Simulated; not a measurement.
```yaml
crystal:
  lattice:
    - [0.00000, 2.74174, 2.71193]
    - [2.74174, 0.00000, 2.71193]
    - [2.74174, 2.74174, 0.00000]
  atoms:
    - { symbol: Mg, position: [0.00000, 0.00000, 0.00000] }
    - { symbol: Se, position: [0.50000, 0.50000, 0.50000] }
```

The numbers are results of r2SCAN with spin-orbit coupling, rigid bands (plane waves, PAW), not measurements. Condition of this run: uniaxial stress zz = 1 GPa (compression positive) (the target of the relaxation). Cell: cell and atoms relaxed with r2SCAN, then loaded as said.

What conductivity effective mass do dilute holes have at 300 K?

0.96 (x), 0.96 (y), 1.04 (z) mₑ.

Predict the electron conductivity mass (n e² τ/σ) at 300 K, by direction if it differs.

0.28 (x), 0.28 (y), 0.41 (z) mₑ.

And the band gap?

2.30 eV at this level; semilocal functionals usually fall short of the measured gap.

Rigid bands, one relaxation time for all states, no polarons.
